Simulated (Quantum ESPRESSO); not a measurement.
**Input and output of a self-consistent single point for Ga₂O₃ (C2/m, 10 atoms in the cell) (Quantum ESPRESSO)**

Level of theory: PBE, PseudoDojo standard norm-conserving (PBE) pseudopotentials (plane waves; Quantum ESPRESSO).

This input was run:

```fortran
&CONTROL
 calculation = 'scf',
 prefix = 'pwscf',
 outdir = './out',
 pseudo_dir = './',
 tprnfor = .true.,
 tstress = .true.,
/
&SYSTEM
 ibrav = 0,
 nat = 10,
 ntyp = 2,
 ecutwfc = 85,
 occupations = 'fixed',
 nbnd = 46,
/
&ELECTRONS
 conv_thr = 1.0e-11,
/
ATOMIC_SPECIES
Ga    69.7230  Ga.upf
O     15.9990  O.upf
ATOMIC_POSITIONS {angstrom}
Ga    3.228140314    0.000000000    3.856527557
Ga    7.624617686    0.000000000    1.771221443
Ga   10.841877493    0.000000000    1.154870372
Ga    0.010880508    0.000000000    4.472878628
O     5.134089568    0.000000000    4.183330942
O     5.718668432    0.000000000    1.444418058
O     9.508672443    0.000000000    2.458031931
O     1.344085557    0.000000000    3.169717069
O     1.861583648    0.000000000    0.614268803
O     8.991174352    0.000000000    5.013480197
K_POINTS {automatic}
5 5 3  0 0 0
CELL_PARAMETERS {angstrom}
   6.115674000    -1.517690000     0.000000000
   6.115674000     1.517690000     0.000000000
  -1.378590000     0.000000000     5.627749000
```

Output (repeated stretches shortened):

```
     Message from routine setup:
     using ibrav=0 with symmetry is DISCOURAGED, use correct ibrav instead
     G-vector sticks info
     --------------------
     sticks:   dense  smooth     PW     G-vecs:    dense   smooth      PW
     Sum        1783    1783    545                74629    74629   12345

     bravais-lattice index     =            0
     lattice parameter (alat)  =      11.9075  a.u.
     unit-cell volume          =     704.9993 (a.u.)^3
     number of atoms/cell      =           10
     number of atomic types    =            2
     number of electrons       =        88.00
     number of Kohn-Sham states=           46
     kinetic-energy cutoff     =      85.0000  Ry
     charge density cutoff     =     340.0000  Ry
     scf convergence threshold =      1.0E-11
     mixing beta               =       0.7000
     number of iterations used =            8  plain     mixing
     Exchange-correlation= PBE
                           (   1   4   3   4   0   0   0)

     crystal axes: (cart. coord. in units of alat)
               a(1) = (   0.970560  -0.240858   0.000000 )
               a(2) = (   0.970560   0.240858   0.000000 )
               a(3) = (  -0.218783   0.000000   0.893126 )

     reciprocal axes: (cart. coord. in units 2 pi/alat)
               b(1) = (  0.515166 -2.075911  0.126197 )
               b(2) = (  0.515166  2.075911  0.126197 )
               b(3) = ( -0.000000  0.000000  1.119662 )

     ./Ga.upf
     Pseudo is Norm-conserving + core correction, Zval = 13.0
     Using radial grid of 1902 points,  6 beta functions with:

     ./O.upf
     Pseudo is Norm-conserving + core correction, Zval =  6.0
     Using radial grid of  936 points,  5 beta functions with:

     atomic species   valence    mass     pseudopotential
     Ga               13.00    69.72300     Ga( 1.00)
     O                 6.00    15.99900     O ( 1.00)

      4 Sym. Ops., with inversion, found

   Cartesian axes

     site n.     atom                  positions (alat units)
         1        Ga     tau(   1) = (   0.5123074   0.0000000   0.6120327  )
         2        Ga     tau(   2) = (   1.2100304   0.0000000   0.2810937  )
         3        Ga     tau(   3) = (   1.7206111   0.0000000   0.1832785  )
         4        Ga     tau(   4) = (   0.0017267   0.0000000   0.7098479  )
         5        O      tau(   5) = (   0.8147824   0.0000000   0.6638966  )
         6        O      tau(   6) = (   0.9075554   0.0000000   0.2292298  )
         7        O      tau(   7) = (   1.5090308   0.0000000   0.3900908  )
         8        O      tau(   8) = (   0.2133070   0.0000000   0.5030356  )
         9        O      tau(   9) = (   0.2954342   0.0000000   0.0974847  )
        10        O      tau(  10) = (   1.4269036   0.0000000   0.7956417  )

     number of k points=    24
                       cart. coord. in units 2pi/alat
        k(    1) = (   0.0000000   0.0000000   0.0000000), wk =   0.0266667
        k(    2) = (   0.0000000   0.0000000   0.3732208), wk =   0.0533333
        k(    3) = (   0.1030333   0.4151822   0.0252393), wk =   0.1066667
   [... 21 lines left out ...]

     Dense  grid:    74629 G-vectors     FFT dimensions: (  72,  72,  72)

     Initial potential from superposition of free atoms

     starting charge      87.9893, renormalised to      88.0000

     Self-consistent Calculation

     iteration #  1     ecut=    85.00 Ry     beta= 0.70
     Davidson diagonalization with overlap
     ethr =  1.00E-02,  avg # of iterations =  2.0

     total energy              =    -809.55493440 Ry
     estimated scf accuracy    <       2.31084417 Ry

     iteration #  2     ecut=    85.00 Ry     beta= 0.70
     Davidson diagonalization with overlap
     ethr =  2.63E-03,  avg # of iterations =  3.0

     total energy              =    -810.27101552 Ry
     estimated scf accuracy    <       1.91425322 Ry

     iteration #  3     ecut=    85.00 Ry     beta= 0.70
     Davidson diagonalization with overlap
     ethr =  2.18E-03,  avg # of iterations =  2.0

     total energy              =    -810.58239445 Ry
     estimated scf accuracy    <       0.02509725 Ry

   [... 11 blocks of this kind left out ...]

     iteration # 15     ecut=    85.00 Ry     beta= 0.70
     Davidson diagonalization with overlap
     ethr =  1.00E-13,  avg # of iterations =  4.0

     total energy              =    -810.60531763 Ry
     estimated scf accuracy    <          3.7E-11 Ry

     iteration # 16     ecut=    85.00 Ry     beta= 0.70
     Davidson diagonalization with overlap
     ethr =  1.00E-13,  avg # of iterations =  1.0

     End of self-consistent calculation

          k = 0.0000 0.0000 0.0000 (  9289 PWs)   bands (ev):

    -9.8407  -8.6663  -8.6504  -8.5482  -8.0636  -8.0561  -4.0249  -3.9769
    -3.9719  -3.9238  -3.8132  -3.7959  -3.7929  -3.7816  -3.7274  -3.6161
    -3.6035  -3.5975  -3.5543  -3.5459  -3.5444  -3.5163  -3.4908  -3.3809
    -3.2108  -3.1703   2.0348   3.1117   4.2891   4.8724   5.5316   6.3936
     6.4802   6.8338   7.0588   7.1622   7.4015   7.4541   8.0906   8.3584
     8.3712   8.5702   8.7675   9.0365  11.5045  14.7837

          k = 0.0000 0.0000 0.3732 (  9358 PWs)   bands (ev):

    -9.6629  -8.9682  -8.6614  -8.4299  -8.1490  -8.0109  -3.9964  -3.9795
    -3.9740  -3.9270  -3.9156  -3.8506  -3.7662  -3.7399  -3.7225  -3.6531
    -3.6428  -3.5999  -3.5852  -3.5427  -3.5412  -3.4882  -3.4875  -3.3618
    -3.3147  -2.9222   2.5116   3.4586   3.8848   4.8668   5.7768   6.4383
     6.4457   6.8068   6.9625   7.0624   7.1499   7.4669   7.6934   7.9034
     8.3950   8.4933   8.5134   8.7762  12.9219  14.7599

   [... 22 blocks of this kind left out ...]

     highest occupied, lowest unoccupied level (ev):     9.0365   11.5045

!    total energy              =    -810.60531763 Ry
     estimated scf accuracy    <          6.1E-12 Ry

     The total energy is the sum of the following terms:
     one-electron contribution =    -256.25948089 Ry
     hartree contribution      =     209.97847469 Ry
     xc contribution           =    -218.70105191 Ry
     ewald contribution        =    -545.62325952 Ry

     convergence has been achieved in  16 iterations

     Forces acting on atoms (cartesian axes, Ry/au):

     atom    1 type  1   force =     0.00085610    0.00000000    0.00050253
     atom    2 type  1   force =    -0.00085610    0.00000000   -0.00050253
     atom    3 type  1   force =    -0.00077726    0.00000000   -0.00018271
     atom    4 type  1   force =     0.00077726    0.00000000    0.00018271
     atom    5 type  2   force =    -0.00227170    0.00000000   -0.00135048
     atom    6 type  2   force =     0.00227170    0.00000000    0.00135048
     atom    7 type  2   force =     0.00070326    0.00000000    0.00130964
     atom    8 type  2   force =    -0.00070326    0.00000000   -0.00130964
     atom    9 type  2   force =     0.00786504    0.00000000    0.00068374
     atom   10 type  2   force =    -0.00786504    0.00000000   -0.00068374

     Total force =     0.012095     Total SCF correction =     0.000008

          total   stress  (Ry/bohr**3)                   (kbar)     P=       90.17
   0.00059314   0.00000000   0.00001000           87.25        0.00        1.47
   0.00000000   0.00064364   0.00000000            0.00       94.68        0.00
   0.00001000   0.00000000   0.00060219            1.47        0.00       88.58

   JOB DONE.
```

The run converged in 16 iterations.

The starting cell comes from a database of computed structures (which also holds hypothetical and non-ambient phases and stackings), without a prior relaxation at this level. Its lattice was rescaled by a random factor within 2.5 % of one. With a pressure of about 9 GPa the cell is away from its equilibrium volume at this level.

Cost on one core of a shared machine: roughly 10 min.
